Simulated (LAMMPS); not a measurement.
Size effects in liquid Cu (melted from an fcc crystal) at 1490 K and zero pressure.

Method: classical MD, pair style meam, file library.meam (library.meam-Cu); code LAMMPS.

```json
[
 {"atoms": "108", "volume": "13.53 ± 0.02 Å³/atom", "first peak of g(r)": "2.49 Å, height 3.2", "D(Cu)": "(2.2 ± 0.2) × 10^-5 cm²/s", "rough cost (core-seconds per simulated ps)": "0.3"},
 {"atoms": "256", "volume": "13.581 ± 0.002 Å³/atom", "first peak of g(r)": "2.49 Å, height 2.9", "D(Cu)": "(2.82 ± 0.08) × 10^-5 cm²/s", "rough cost (core-seconds per simulated ps)": "0.8"},
 {"atoms": "2048", "volume": "13.555 ± 0.006 Å³/atom", "first peak of g(r)": "2.49 Å, height 2.9", "D(Cu)": "(2.91 ± 0.06) × 10^-5 cm²/s", "rough cost (core-seconds per simulated ps)": "7"},
 {"atoms": "16384", "volume": "13.564 ± 0.002 Å³/atom", "first peak of g(r)": "2.49 Å, height 2.9", "D(Cu)": "(2.99 ± 0.02) × 10^-5 cm²/s", "rough cost (core-seconds per simulated ps)": "70"}
]
```

Periodic images slow diffusion in small cells, by a term that falls as 1/L. That term alone doesn't explain the low D at 108 atoms, which lies below the 1/L trend of the larger cells. The higher first peak of g(r) there shows that so small a box also changes the liquid's structure. Costs are rough.

Caution: the potential MEAM library.meam-Cu is a first-neighbour MEAM set with a 4 Å cutoff, used here without a parameter file and away from the static properties it was fitted to.

Errors of D are the spread over four groups of atoms in one short run; a floor of about 5 %, a picked value, is safer.

Uncertainties are statistical and leave out the potential's own error.
